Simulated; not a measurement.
**Worked sum: formation energy of the neutral P_Si + V_Si in Si (diamond, Fd-3m)**

This concerns the formation energy of the neutral P_Si + V_Si in Si (diamond, Fd-3m). Reaction: P (black phosphorus) + 214 Si (diamond) → cell A.

A: a supercell of 216 sites of Si (diamond, Fd-3m) with one empty Si site amid 3 Si and the P; P on a Si site (3 Si at 2.30 Å); the closest two of these centres are 2.3 Å apart; an odd number of electrons; spin state with PBE: net moment 1.0 μB a cell.

The program with PAW potentials; structures come from PBE+D3(BJ) relaxations, nuclei static, no net charge. The program runs with its PAW set soft_1. Other levels take these structures. The lattices are those relaxed with PBE+D3(BJ), so at other levels the solids can be strained. Larger cells are relaxed from a start prepared with the learned potential CHGNet till forces fall under 0.03 eV/Å, which some starts already meet. A dispersion term (D3(BJ), or D4 for r2SCAN) was computed beside these levels and is taken off wherever the name lacks it. Space groups of crystals are read within 0.01 Å. No search over spin orders was made beyond those shown. The cells of 215 and 216 atoms were run at a single k-point; mesh and cell size may move defect energies by 0.1 eV or more. Cell A has symmetry R3m within 0.02 Å and got no random move, so less symmetric positions, which may lie lower, weren't tried.

Total energies of the cells in eV, at zero smearing width. They compare only within one column; the weights balance every element.

```
cell                  atoms    weight            PBE
--------------------  -----  --------  -------------
A: Si:P_Si + V_Si       215        +1  -136812.99863
P (black phosphorus)      4      −1/4    -3022.56188
Si (diamond)            216  −107/108  -137331.22084
```

PBE: (-136812.99863) − 1/4 × (-3022.56188) − 107/108 × (-137331.22084) = 2.277 eV.
